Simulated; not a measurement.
## A computed series for TlCl: response to strain

Take TlCl in the CsCl type structure (space group Pm-3m, No. 221; a = 3.9001 Å) as the base. Axes: x, y, z lie along the cube axes.

Strains are applied to the cell and any free atomic positions relax; under biaxial strain the out-of-plane vector relaxes too.

Level of theory: PBE (PAW, spin-orbit coupling left out).

| biaxial strain, plane normal [001], relaxed out of plane (%) | band gap (eV) |
|---|---|
| 0 | 2.20 |
| 0.5 | 2.17 |
| 1 | 2.15 |
| 1.5 | 2.13 |
| 2 | 2.11 |
| 2.5 | ? |
| 3 | 2.08 |

Q: Fit E_g = E₀ + Dε (ε in %) to the rows shown and predict the withheld row.

A: Least squares on the printed values gives E₀ = 2.19 eV, D = -39.4 meV per % of strain (largest residual 0.01 eV); this predicts 2.09 eV, and the run gives 2.10 eV, in agreement.

Spin-orbit coupling, missing from the scalar runs, can matter with Tl. No phonon test of stability was made.
